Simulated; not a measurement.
## A series of runs on a (100) slab of NiGe (cut from a parent of space group no. 62; 16 atoms in the cell)

```xyz
16
Lattice="3.4854 0.0000 0.0000 0.0000 5.8284 0.0000 0.0000 0.0000 19.6780" Properties=species:S:1:pos:R:3 pbc="T T T"
Ni     0.8714     4.0259     6.6836
Ni     2.6141     1.8026     6.6245
Ni     2.6141     1.1117     9.2893
Ni     0.8714     4.7168     9.3484
Ni     0.8714     4.0259    12.0132
Ni     2.6141     1.8026    11.9542
Ni     2.6141     1.1117    14.6190
Ni     0.8714     4.7168    14.6780
Ge     0.8714     0.5070     7.6649
Ge     2.6141     5.3215     5.6432
Ge     2.6141     3.4212     8.3080
Ge     0.8714     2.4073     5.0000
Ge     0.8714     0.5070    12.9945
Ge     2.6141     5.3215    10.9729
Ge     2.6141     3.4212    13.6377
Ge     0.8714     2.4073    10.3297
```

Base run A: PBE, PAW files, self-consistent single point.

Its settings: basis.ecutwfc = 420 eV; kpoints.mp_grid.grid = 5 3 1; hamiltonian.xc = pbe; hamiltonian.pseudopotentials = {kind: paw} (the program's default PAW files); scf.occupations.method = cold; scf.occupations.width = 0.136 eV.

The starting cell comes from a database of computed structures (which also holds hypothetical and non-ambient phases and stackings), without a prior relaxation at this level. The slab is cut from that crystal, and its faces are unrelaxed. Its lattice was rescaled in the plane by a random factor within 2.5 % of one. Spin polarisation is off. The two faces of this cut differ, and no dipole correction was used. In the base run, forces exceed 1 eV/Å. Without a gap this mesh is coarse (it stands for a supercell whose shortest in-plane vector is 17 Å).

ΔF is the free energy per atom less that of run A. 

| run | scf.occupations.method, scf.occupations.width | ΔF (meV/atom) | largest force (eV/Å) | TS (meV/atom) |
|---|---|---|---|---|
| A | cold, 0.136 eV | 0.00 | 1.372 | -0.7 |
| B | gaussian, 0.1 eV | -1.06 | 1.378 | 2.3 |
| C | gaussian, 0.2 eV | -4.6 | 1.368 | 9.7 |
| D | fermi_dirac, 0.05 eV | -1.84 | 1.375 | 3.9 |
| E | fermi_dirac, 0.3 eV | -81.9 | 1.241 | 177.8 |
| F | methfessel_paxton, 0.1 eV | 0.20 | 1.383 | 0.3 |
| G | methfessel_paxton, 0.3 eV | 0.44 | 1.380 | -1.2 |
| H | cold, 0.2 eV | 0.19 | 1.362 | -0.6 |
| I | cold, 0.3 eV | 1.50 | 1.423 | -9.2 |

Run D against A: The free energy goes down by 1.8 meV/atom and the largest force hardly changes (1.372 to 1.375 eV/Å).

Run C against A: The free energy goes down by 4.6 meV/atom and the largest force moves little (1.372 to 1.368 eV/Å).

Run I against A: The free energy goes up by 1.5 meV/atom and the largest force goes from 1.372 to 1.423 eV/Å.

Keys are those of the program.
